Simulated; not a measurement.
Results of dielectric-dependent PBEsol hybrid (PAW) for SrZrS3 (model structure, started from the cubic perovskite type, Pm-3m, No. 221, 5 atoms in the cell).

Numerical settings: plane-wave cutoff 460 eV, 4×4×4 k mesh, Fermi–Dirac smearing 0.01 eV, exact-exchange fraction 0.090 as found, scalar-relativistic PAW data made under PBE.

Cell (relaxed with PBEsol):

```cif
data_S3SrZr
_chemical_formula_sum 'Sr1 Zr1 S3'
_space_group_name_H-M_alt 'Pm-3m'
_space_group_IT_number 221
_space_group_name_Hall '-P 4 2 3'
_cell_length_a 4.94808
_cell_length_b 4.94808
_cell_length_c 4.94808
_cell_angle_alpha 90.000
_cell_angle_beta 90.000
_cell_angle_gamma 90.000
loop_
_atom_site_label
_atom_site_type_symbol
_atom_site_symmetry_multiplicity
_atom_site_Wyckoff_symbol
_atom_site_fract_x
_atom_site_fract_y
_atom_site_fract_z
_atom_site_occupancy
Sr1 Sr 1 a 0.00000 0.00000 0.00000 1
Zr1 Zr 1 b 0.50000 0.50000 0.50000 1
S1 S 3 c 0.00000 0.50000 0.50000 1
```

Task: Estimate the band gap and smallest direct gap on the k points sampled that the calculation returns.

Result: 
band gap: 0.77 eV (on the SCF k mesh)
smallest direct gap on the k points sampled: 1.29 eV

Note: the relaxation could raise the start's symmetry but not lower it, so the cell can be a saddle point.

Spin–orbit coupling is not included.

Static lattice: no zero-point or thermal effects.

A model structure was made by putting elements into a prototype or built by hand; it is no filed structure, need not be a known phase, and can be a saddle point held by its symmetry.

The program is a code for electronic structure.
